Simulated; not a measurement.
N_Ta in epsilon TaN

These are PBE, PAW (plane waves to 420 eV) values and carry that method's errors. Set-up: 72-site cell; 4×4×4 Γ-centred k-points; start: the Ta(2,6-fold) site; no spin–orbit coupling; finite-size errors of tenths of an eV; the relaxation kept the symmetry of the starting site; flagged in the runs: a host that isn't quite at rest in this cell.

Neighbours after relaxation, in Å: of the N atom: N 2.33, N 2.33, N 2.33, N 2.33, N 2.33, N 2.33.

Formation energies E_f are those of the neutral cell. Chemical conditions: N-rich (Δμ(N) = -0.67 eV, Δμ(Ta) = -1.66 eV, bounded by Ta3N5 (Cmcm); only phases computed here count, gases as isolated molecules at 0 K); Ta-rich (Δμ(N) = -1.91 eV, Δμ(Ta) = -0.41 eV, bounded by Ta2N (P-31m); only phases computed here count, gases as isolated molecules at 0 K). Reference phases: N: N2 molecule in a box, Ta: bcc Ta.

| charge | moment (μB) | point group | largest move off a lattice site (Å) | E_f, N-rich (eV) | E_f, Ta-rich (eV) |
|---|---|---|---|---|---|
| 0 | not spin-polarised | C3h | 0.17 | 9.25 | 11.75 |

Point groups are those of the whole cell at tolerances of 0.03 and 0.1 Å ("near" where only the looser one holds); none is given for unsettled states.

Flagged in the runs: a host that isn't quite at rest in this cell.

All states together cost about 60 core-minutes (a rough figure).
